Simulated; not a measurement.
The starting structures come from a database of crystals and need not be the phases stable at ambient conditions.

The first run of each system starts from parallel moments on all its atoms from V to Ni; any other order comes from its own run or couplings.

## Co: ordering temperature by several functionals

Input:

```xyz
1
Lattice="0.0000 1.7567 1.7567 1.7567 0.0000 1.7567 1.7567 1.7567 0.0000" Properties=species:S:1:pos:R:3 pbc="T T T"
Co     0.0000     0.0000     0.0000
```

All levels run on one cell, taken as given; the pressures of the states tabled below differ: LDA -17, PBE 1, PBEsol -9 GPa.

All runs by the program (plane waves, PAW, no spin-orbit coupling). Each level starts from the same collinear signs and may move once to an order that its couplings favour. T is the Tyablikov value of a classical Heisenberg model on couplings at constrained moments; it is listed only where the order reached is stable and of the measured type (ferro-, ferri- or compensated antiferromagnetic; the pattern itself was not checked), and not for crystals whose measured order is non-collinear or of long period. Such a table is shown only for crystals where two levels or more reach the measured type.

| level; files and cutoff | largest site moment (μB, in a sphere of 0.41 times the shortest bond) | state reached | T (K) | rough cost of the first couplings against PBE (one kind of shared host) |
|---|---|---|---|---|
| LDA; default PAW set, 420 eV | 1.63 | ferromagnetic, metal | 1200 | within a factor of 2 |
| PBE; default PAW set, 420 eV | [?] | ferromagnetic, metal | 1300 | 1 |
| PBEsol; default PAW set, 420 eV | 1.68 | ferromagnetic, metal | 1300 | within a factor of 2 |

**Question.** Complete the blanks.

**Answer.** 
- PBE; default PAW set, 420 eV, largest site moment (μB, in a sphere of 0.41 times the shortest bond): 1.70

**Question.** How do these compare with the measured Curie temperature?

**Answer.** Measured: 1393 K (measured; M. Pajda, J. Kudrnovský, I. Turek et al., Physical review. B, Condensed matter (2001), arXiv:cond-mat/0007441). LDA gives 0.85 times that; PBE gives 0.97 times that; PBEsol gives 0.94 times that. Classical moments lower the value against quantum spins, most for small spins.

The program is a first-principles code.
